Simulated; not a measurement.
**HfO2, element substitutions**

Base system: HfO$_{2}$ in the fluorite structure (space group Fm-3m, No. 225; a = 5.0438 Å).

Each row replaces one element on all its sites; cell and atoms are relaxed.

Levels (PAW): PBEsol (420 eV, no spin-orbit coupling); r2SCAN (500 eV, no spin-orbit coupling).

Pressures by level, all at the geometries relaxed with PBEsol:

```tsv
case	PBEsol	r2SCAN
base	0.0 GPa	2.4 GPa
O → F	0.0 GPa	1.4 GPa
O → C	0.0 GPa	4.4 GPa
```

Single points use the geometry relaxed with PBEsol. Their cutoffs differ, which shifts pressures a little. No phonon test of stability was made. As relaxed here, HfF2 and HfC2 are hypothetical phases, not in the database extracts checked. All final runs are without spin polarisation. HfF2 has a high density of states at the Fermi level and may be magnetic at this level. This is not the structure that HfO2 has at room temperature and ambient pressure.
